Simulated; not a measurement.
LiCl: response to strain

Base system: LiCl in the rock salt structure (space group Fm-3m, No. 225; a = 5.150 Å). Axes: x, y, z lie along the cube axes.

Strains are applied to the cell and any free atomic positions relax; under biaxial strain the out-of-plane vector relaxes too.

All numbers come from PBE (plane waves to 420 eV, PAW, scalar-relativistic without spin-orbit coupling).

Candidates:
(a) biaxial strain −4.57 %, plane normal [110], relaxed out of plane
(b) biaxial strain +3.88 %, plane normal [110], relaxed out of plane
(c) strain tensor (xx, yy, zz, yz, xz, xy) = (−1.63, +1.13, +1.26, +0.61, +1.45, −0.86) %

Notes on the quantities. energy relative to the base: free energy F.

**Question.** Order them by energy relative to the base, lowest first.

**Answer.** (c) strain tensor (xx, yy, zz, yz, xz, xy) = (−1.63, +1.13, +1.26, +0.61, +1.45, −0.86) % (+2.6 meV/atom), (b) biaxial strain +3.88 %, plane normal [110], relaxed out of plane (+10 meV/atom), (a) biaxial strain −4.57 %, plane normal [110], relaxed out of plane (+17 meV/atom)

A biaxial case was relaxed in a doubled cell and then solved in the primitive one. Whether these cells are dynamically stable was not tested.

The program is an electronic-structure code.
